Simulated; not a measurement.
Data:

```xyz
1
Lattice="2.9748 0.0000 0.0000 0.0000 2.9748 0.0000 1.4874 -1.4874 1.9895" Properties=species:S:1:pos:R:3 pbc="T T T"
Au     0.0000     0.0000     0.0000
```

No spin polarisation.

Computed with r2SCAN (plane waves to 500 eV, PAW, no spin-orbit coupling). Settings: 27×27×27 k-points, 0.1 eV Fermi–Dirac smearing.

Question: What is the computed band gap?

Answer: Zero.

Question: Estimate the mean in-plane stress (compression positive).

Answer: -0.7 GPa.

The cells carry an imposed strain or load. Whether these cells are dynamically stable was not tested. The cell was made from Au in the fcc (Cu type) structure (space group Fm-3m, No. 225) by this change: biaxial strain +2.00 %, plane normal [001], relaxed out of plane.

The program is an electronic-structure code.
